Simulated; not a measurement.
The starting structures come from a database of crystals and need not be the phases stable at ambient conditions.

 Where the default PAW files enter, the runs use the earlier of the program's two default sets.

By PBEsol, the system below comes out a metal.

The ballistic (Sharvin) conductance counts the channels at the Fermi level: G/A = (e²/h) × channels of both spins per area.

Given:

```xyz
3
Lattice="4.0464 0.0000 0.0000 -0.0286 4.0463 0.0000 2.0089 2.0231 2.8713" Properties=species:S:1:pos:R:3 pbc="T T T"
Al     1.9946     4.0463     1.4357
Al     4.0321     2.0231     1.4357
Cu     2.0089     2.0231     0.0000
```

Space group of this cell: I4/mmm. The cell is taken as given.

The current flows along the normal of the first two printed cell vectors, the (110) plane of the conventional cell. No spin-orbit coupling; the value is a mean over 0.1 eV about the Fermi level.

Problem. Predict the ballistic conductance per area from the program with PBEsol.

Solution. 0.82 × 10¹⁵ S/m² for both spins.
